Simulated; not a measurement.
Planar faults of Mg

In-plane lattice held at the perfect crystal's; energies per fault against the perfect crystal. Materials are held in the type named, stable or not.

All values below come from PBE (plane waves to 420 eV, PAW). Scalar-relativistic, without spin–orbit coupling.

| fault | layers in the cell | energy (mJ/m²) | excess height (Å) |
|---|---|---|---|
| extrinsic fault in 3C | 10 | -65 | -0.03 |
| E fault in 2H | 11 | … | +0.03 |
| I1 fault in 2H | 12 | 15 | +0.01 |
| I2 fault in 2H | 14 | 30 | +0.02 |
| intrinsic fault in 3C | 8 | -65 | -0.03 |
| twin boundary in 3C | 12 | -30 | -0.01 |

Task: Some entries are withheld; supply them.

Result: 
- E fault in 2H, energy (mJ/m²): 50
